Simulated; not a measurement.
## H on the 1x1 (100) surface of rock-salt TiC (cut with top plane C + Ti), one in a 1x1 cell, started at the site 'top Ti'

All values below come from PBE (plane waves to 420 eV, PAW).

Set-up: 9 atoms, 6.6 Å thick at the start under the adsorbate (thin: gaps and levels are the slab's own); mesh 10x10x1; 0.1 eV smearing; dipole correction on; 4 atoms held, the rest relaxed; held to the start's symmetry, so lower structures may exist; no spin, no spin-orbit, no U, no dispersion correction. At the end it is bonded to Ti. In PBE this state lies 1.92 eV over the lowest of the starts that converged ('bridge C-Ti (span 2.2 Å)').

```yaml
adsorption energy against ½ H2(g): 1.78 eV
work_function_of_the_top_face: 7.13 eV
change_of_the_work_function: 2.68 eV
change_of_the_step_from_the_bottom_to_the_top_vacuum_level_against_the_clean_slab: 2.71 eV
energy_released_by_relaxation: 0.092 eV
height of the binding atom over the mean of the host atoms within 0.3 Å of the top one: 1.780 Å
nearest_host_atoms_of_the_binding_atom: Ti at 1.80 Å, C at 2.79 Å, C at 3.96 Å
largest_move_of_a_host_atom: 0.08 Å
cost: very roughly 50 core-seconds
```

A negative adsorption energy means that the adsorbate is more stable on the surface than in its reference.
